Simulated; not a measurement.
An unnamed-code run: WSe2 with a change (W → Pt); the unnamed code, r2SCAN+rVV10, PAW, cutoff 500 eV, no spin-orbit coupling, earlier PAW set.

Input:

Unnamed-code input:
```yaml
crystal:
  lattice:
    - [3.5905395669, 0, 0]
    - [-1.7952697834, 3.1094984782, 0]
    - [0, 0, 11.2484825861]
  atoms:
    - { symbol: Pt, position: [0.3333333333, 0.6666666667, 0.25] }
    - { symbol: Pt, position: [0.6666666667, 0.3333333333, 0.75] }
    - { symbol: Se, position: [0.3333333333, 0.6666666667, 0.6174460776] }
    - { symbol: Se, position: [0.6666666667, 0.3333333333, 0.1174460776] }
    - { symbol: Se, position: [0.6666666667, 0.3333333333, 0.3825539224] }
    - { symbol: Se, position: [0.3333333333, 0.6666666667, 0.8825539224] }
basis: { ecutwfc: 500, ecutrho_ratio: 4, xc_grid: 4, fft_grid_basis: typed }
kpoints: { mp_grid: { grid: [15, 15, 4] } }
hamiltonian:
  xc: r2scan
  dispersion: rvv10
  pseudopotentials: { paw: { folder: ./paw }, kind: paw }
scf: { occupations: { method: fermi_dirac, width: 0.05 }, convergence: { dr2_threshold: 0.0000000006 } }
output: { forces: true, stress: true }
checkpoint: { write: state.ck, write_every: 1000 }
```

Output:

```
WARN dft: RAYON_NUM_THREADS=2 ignored (pool sized by the plan → 2); use --threads N
Pseudopotentials: kind: paw
Pseudopotential: Pt, paw, valence charge 18
Pseudopotential: Se, paw, valence charge 16
Functional definition: r2SCAN+rVV10
Crystal: 6 atoms, lattice volume = 125.587 Å³
Basis set: ecut = 500 eV, 3257 PW (Γ), exchange–correlation on 108×108×360 points (64 copies of the dense FFT grid, shifted against one another)
Bands: 57, of which v1, the nominal top of the filled ones, is band 50 counted from 1 (49 counted from 0)
Symmetry: 24 space group operations
Space group: P63/mmc (ITA 194), of the structure as read, at distance tolerance 5.0e-5 Å
k-points: 81 of 900
rVV10 density: all electrons in the spheres
PAW frozen core: Pt, regenerated for the run's functional
PAW frozen core: Se, regenerated for the run's functional
Initial density: superposition of atomic densities (chi_scale 0.1, normalization cell, long waves kept (reshape's long-wave potential 0.04 eV rms))
Initial wavefunctions: pseudopotential atomic-orbital guess
Eigensolver: davidson
Functional: x = r2scan, c = r2scan + rvv10(b = 11.95, C = 0.0093); τ floored in thin density (d = 2e-4 eV/Å³)
iter 1 solved again at ethr=1.45e-3 eV; its pass at ethr=3.10e-3 eV (dr2=1.45e0 eV) is discarded
SCF iter   1: F=—  HF=-46977.983414 eV  |F-HF|=—  |Δ(HF+E_count)|=         —  Δρ=3.55e-2  dr2=1.46e0  dr2_τ=6.37e-2  ethr=1.45e-3  ⟨swp⟩=1.0  Hψ=20636  notcnv=0
all-band conjugate gradients solve this SCF's bands
preconditioner: auto → LDOS
SCF iter   2: F=—  HF=-46977.945640 eV  |F-HF|=—  |Δ(HF+E_count)|=   3.78e-2  Δρ=1.23e-2  dr2=2.79e-1  dr2_τ=7.51e-3  ethr=1.45e-3  ⟨swp⟩=3.2  Hψ=9591  notcnv=0
SCF iter   3: F=—  HF=-46977.885577 eV  |F-HF|=—  |Δ(HF+E_count)|=   6.01e-2  Δρ=5.10e-3  dr2=6.39e-2  dr2_τ=5.82e-3  ethr=2.79e-4  ⟨swp⟩=3.0  Hψ=10205  notcnv=0  defer=12
SCF iter   4: F=—  HF=-46977.868249 eV  |F-HF|=—  |Δ(HF+E_count)|=   1.73e-2  Δρ=1.62e-3  dr2=5.74e-3  dr2_τ=1.02e-4  ethr=6.39e-5  ⟨swp⟩=2.0  Hψ=6617  notcnv=0  defer=12
SCF iter   5: F=—  HF=-46977.866762 eV  |F-HF|=—  |Δ(HF+E_count)|=   1.49e-3  Δρ=2.58e-4  dr2=2.18e-4  dr2_τ=7.12e-6  ethr=5.74e-6  ⟨swp⟩=2.0  Hψ=6237  notcnv=0  defer=12
SCF iter   6: F=—  HF=-46977.866721 eV  |F-HF|=—  |Δ(HF+E_count)|=   4.08e-5  Δρ=4.11e-5  dr2=4.51e-6  dr2_τ=8.95e-8  ethr=2.18e-7  ⟨swp⟩=3.0  Hψ=9217  notcnv=0  defer=12
SCF iter   7: F=—  HF=-46977.866697 eV  |F-HF|=—  |Δ(HF+E_count)|=   2.38e-5  Δρ=1.20e-5  dr2=1.45e-7  dr2_τ=2.29e-8  ethr=4.51e-9  ⟨swp⟩=2.0  Hψ=8070  notcnv=0  defer=12
SCF iter   8: F=—  HF=-46977.866697 eV  |F-HF|=—  |Δ(HF+E_count)|=   6.44e-8  Δρ=2.55e-6  dr2=5.77e-9  dr2_τ=4.69e-10  ethr=1.45e-10  ⟨swp⟩=2.0  Hψ=8293  notcnv=0  defer=12
SCF iter   9: F=-46977.866697 eV  HF=-46977.866697 eV  |F-HF|=4.15e-10  |Δ(HF+E_count)|=   5.26e-9  Δρ=5.37e-7  dr2=1.77e-10  dr2_τ=4.65e-11  ethr=1.00e-12  ⟨swp⟩=4.9  Hψ=19005  notcnv=0
SCF 1 converged in 9 iterations: F = -46977.866697 eV  dr2 = 1.77e-10
SCF converged after 9 iterations
Free energy (F): -46977.866697 eV
Harris-Foulkes:  -46977.866697 eV  (|F-HF|=4.15e-10)
Internal energy: -46977.834935 eV  (E = F + TS)
E sigma→0 (E₀):  -46977.850816 eV
Entropy (-TS):   -0.031763 eV (-5.294 meV/atom)
Fermi energy:    12.164292 eV
--- Per-component energies (eV) ---
  E_band       = -2092.457690
  E_kinetic    = 1635.009549
  E_local      = -14625.083850  (includes V_loc(G=0)·N_el)
  E_nonlocal   = -1001.937525
  E_hartree    = 7145.693455
  E_xc         = -750.779403
  E_vxc        = -984.221337  (∫ρ·V_xc dr)
  E_paw        = -27588.968622  (= ΣΔE_a)
  E_vpaw       = -1467.107917  (= ΣTr[D̂ρ^β])
  E_aug_tail   = 0.001280  (compensation charges beyond the density's cutoff)
  E_vtau       = 59.495573  (kinetic-family band-sum trace: ∫τ·v_τ [+ j·A + Jᵃ·Aᵃ] dr)
  E_ewald      = -11784.247545
  E_core_change = -7.522274  (= ΣΔE_core)
  E_smearing   = -0.031763  (= −TS)
  E_closure    = 0.000000  (closes the sum)
  Σ components = -46977.866697   (vs F -46977.866697, Δ=0.00e0)
  [band-id]    e_kinetic+e_local+e_nonlocal+2·e_hartree+e_vxc+e_vpaw+e_augmentation_tail+e_vtau = -2092.457316   (vs E_band -2092.457690, Δ=3.74e-4)
--- Forces (eV/Å), atoms counted from 1 ---
  atom   1  Pt     0.00000000     0.00000000     0.00000000
  atom   2  Pt    -0.00000000    -0.00000000     0.00000000
  atom   3  Se     0.00000000     0.00000000     0.00008439
  atom   4  Se    -0.00000000    -0.00000000     0.00008439
  atom   5  Se    -0.00000000    -0.00000000    -0.00008439
  atom   6  Se     0.00000000     0.00000000    -0.00008439
  max |Σ_I F_I| component: 2.02e-17 eV/Å
--- Stress (GPa, compression-positive) ---
       -0.001843      -0.000000       0.000000
       -0.000000      -0.001843       0.000000
        0.000000       0.000000       0.001178
  P = ⅓ Tr σ = -0.0008 GPa (-0.008 kbar)
  The stress holds the Pulay correction. Without it, at fixed plane waves, as pw.x and ABINIT print it: P = -0.0286 GPa
  The stress includes an estimate of the error left by incomplete SCF convergence (largest component -0.0001 GPa).
--- Band table ---
  band table: none
```

Whether these cells are dynamically stable was not tested. The final runs are not spin-polarised. The cell was made from WSe2 by this change: W → Pt; the result is a hypothetical phase, not in the database extracts checked. PtSe2 changed shape or symmetry markedly on relaxing and may have left the parent's structure type. PtSe2 has a high density of states at the Fermi level and may be magnetic at this level.
